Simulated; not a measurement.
A geometry from early in the relaxation of a constructed model of the (111) surface of fcc Ir, a layer of Zn in place of the third plane (bottom of the slab: a bare face, its two planes held).

```yaml
crystal:
  lattice:
    - [2.73720, 0.00000, 0.00000]
    - [-1.36860, 2.37048, 0.00000]
    - [0.00000, 0.00000, 27.00000]
  atoms:
    - { symbol: Ir, position: [0.33333, 0.66667, 0.29729] }
    - { symbol: Ir, position: [0.66667, 0.33333, 0.38006] }
    - { symbol: Ir, position: [0.00000, 0.00000, 0.46283] }
    - { symbol: Zn, position: [0.33333, 0.66667, 0.54139] }
    - { symbol: Ir, position: [0.66667, 0.33333, 0.61994] }
    - { symbol: Ir, position: [0.00000, 0.00000, 0.70271] }
```

Model: 6-atom slab, 10.9 Å thick at the start with caps and adatoms (thin: gaps and levels are the slab's own), 16x16x1 mesh, Fermi-Dirac 0.1 eV, dipole correction, one frame; start symmetry kept, larger cells not searched; no spin, no spin-orbit, no U.

Which of the free atoms feel forces over three tenths of the largest in PBE, and what are they? Held atoms (counted from 1): 1, 2.



| atom | Fx (eV/Å) | Fy | Fz |
|---|---|---|---|
| Ir5 | 0.00 | 0.00 | 1.02 |
| Ir3 | 0.00 | 0.00 | -0.63 |
| Ir6 | 0.00 | 0.00 | -0.52 |
